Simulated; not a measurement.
zinc blende ZnS, (110) cell, strained to Si -3.0% (held in plane at the lattice of Si strained by -3 %): strain -2.50 and -2.58 % in plane, +1.96 % along the normal after relaxing.

```yaml
crystal:
  lattice:
    - [3.75297, 0.00000, 0.00000]
    - [0.00000, 5.30333, 0.00000]
    - [0.00000, 0.00000, 3.92448]
  atoms:
    - { symbol: Zn, position: [0.00000, 0.99577, 0.00000] }
    - { symbol: S, position: [0.50000, 0.25423, 0.00000] }
    - { symbol: Zn, position: [0.50000, 0.49577, 0.50000] }
    - { symbol: S, position: [0.00000, 0.75423, 0.50000] }
```

Methods: PBE (plane waves to 420 eV, PAW); r2SCAN (plane waves to 500 eV, PAW); PBE with spin-orbit coupling (plane waves to 420 eV, PAW); HSE06 (plane waves to 420 eV, PAW); HSE06 with spin-orbit coupling (plane waves to 420 eV, PAW). Geometries and values that name no level are of the first. Values not marked SOC have no spin–orbit coupling; PBE gaps are too small against experiment. Its k-point mesh 8×6×8, Fermi–Dirac width 0.01 eV. HSE06 ran on meshes of its own (5×4×5, 5×3×4); its edges and gaps are taken over the mesh and over extra points off it, mostly where PBE has its edges.

All levels ran on one geometry.

```json
[
 {"level": "PBE", "mesh": "8×6×8", "gap (eV)": "2.03", "valence edge over the mean potential (eV)": "2.59", "conduction edge (eV)": "4.62"},
 {"level": "r2SCAN", "mesh": "8×6×8", "gap (eV)": "2.58", "valence edge over the mean potential (eV)": "2.32", "conduction edge (eV)": "4.90"},
 {"level": "HSE06", "mesh": "5×4×5", "gap (eV)": "3.24", "valence edge over the mean potential (eV)": "1.86", "conduction edge (eV)": "5.10"},
 {"level": "PBE+SOC", "mesh": "8×6×8", "gap (eV)": "2.02", "valence edge over the mean potential (eV)": "2.60", "conduction edge (eV)": "4.62"},
 {"level": "HSE06+SOC", "mesh": "5×3×4", "gap (eV)": "3.23", "valence edge over the mean potential (eV)": "1.87", "conduction edge (eV)": "5.11"}
]
```
